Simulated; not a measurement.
# Step by step: formation energy of InCl (Cmcm) from the elements

This concerns the formation energy of InCl (Cmcm) from the elements. Reaction: In (I4/mmm) + 1/2 Cl2 (gas) → InCl (Cmcm). Negative: the products are lower in energy. The value is per atom of the solid.

InCl (Cmcm), 4 atoms in the cell; this is a cell whose start was taken from, or built on, an entry of a structure database, and that this text hasn't matched to a measured one. Conventional cell: a = 4.3085 Å, b = 12.0630 Å, c = 4.4409 Å, α = β = γ = 90.00°.

The program with PAW potentials; structures come from PBE+D3(BJ) relaxations, nuclei static, no net charge. The program runs with its default PAW set. Other levels take these structures. The lattices are those relaxed with PBE+D3(BJ), so at other levels the solids can be strained. Spin-orbit coupling is left out.

Total energies of the cells in eV, at zero smearing width. They compare only within one column; the weights balance every element.

```
cell         atoms  weight     r2SCAN+D4
-----------  -----  ------  ------------
InCl (Cmcm)      4      +1  -13394.91527
In (I4/mmm)      1      −2   -5611.93356
Cl2 (gas)        2      −1   -2167.03971
```

r2SCAN+D4: (-13394.91527) − 2 × (-5611.93356) − (-2167.03971) = -4.008 eV; dividing by 4 atoms gives -1.00 eV/atom.

What follows from the r2SCAN+D4 value: A formula unit of InCl has 2 atoms, so it forms with -1.0021 × 2 = -2.004 eV, or -193.4 kJ/mol at 96.485 kJ/mol per eV.
